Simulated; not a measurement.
## CsPbCl3, response to strain

The parent structure is CsPbCl$_{3}$ in the cubic perovskite structure (space group Pm-3m, No. 221).

```
CELL_PARAMETERS angstrom
      5.61875     0.00000     0.00000
      0.00000     5.61875     0.00000
      0.00000     0.00000     5.61875
ATOMIC_POSITIONS crystal
  Cs 0.00000 0.00000 0.00000
  Pb 0.50000 0.50000 0.50000
  Cl 0.50000 0.00000 0.50000
  Cl 0.00000 0.50000 0.50000
  Cl 0.50000 0.50000 0.00000
```

Cartesian axes are those of the cell as printed.

Strains are applied to the cell and any free atomic positions relax; under biaxial strain the out-of-plane vector relaxes too.

Level of theory: DFT with PBEsol, PAW potentials and a 420 eV plane-wave cutoff, spin-orbit coupling left out.

| biaxial strain, plane normal [001], relaxed out of plane (%) | out-of-plane strain (%) |
|---|---|
| -3 | 0.87 |
| -2.4 | 0.69 |
| -1.8 | ? |
| -1.2 | 0.34 |
| -0.6 | 0.17 |
| 0 | 0.00 |

Question: Fit ε⊥ = −νε + γε² (strains in %) to the rows shown and predict the withheld row.

Answer: Least squares on the printed values gives ν = 0.28 (the biaxial Poisson response) and γ = 0.003 (largest residual 0.00 %); this predicts 0.51 %, and the run gives 0.51 %, in agreement.

Stability against distortions was not tested. Many cubic perovskites are stable only at high temperature; tilts and polar distortions were not tested. This is not the structure that CsPbCl3 has at room temperature and ambient pressure.
